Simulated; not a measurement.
Consider AlRu in the CsCl type structure (space group Pm-3m, No. 221; a = 2.955 Å; relaxed with 0.1 eV smearing). Axes: x, y, z lie along the cube axes.

Computed with LDA, no SOC.

Strains are applied to the cell and any free atomic positions relax.

One change was made to it. Results:

```tsv
quantity	base	after
shortest interatomic distance	2.559 Å	2.533 Å
energy relative to the base (free energy F)	0 meV/atom	+14 meV/atom
```

Question: Name the change that was made.
A) uniaxial strain ε_zz = +0.50 %
B) uniaxial strain ε_zz = −3.00 %
C) uniaxial strain ε_zz = −1.00 %

Answer: B, uniaxial strain ε_zz = −3.00 %. For comparison, the energy relative to the base in the other runs: uniaxial strain ε_zz = −1.00 % gives +1.5 meV/atom; uniaxial strain ε_zz = +0.50 % gives +0.4 meV/atom.

Stability against distortions was not tested. All final runs are without spin polarisation.
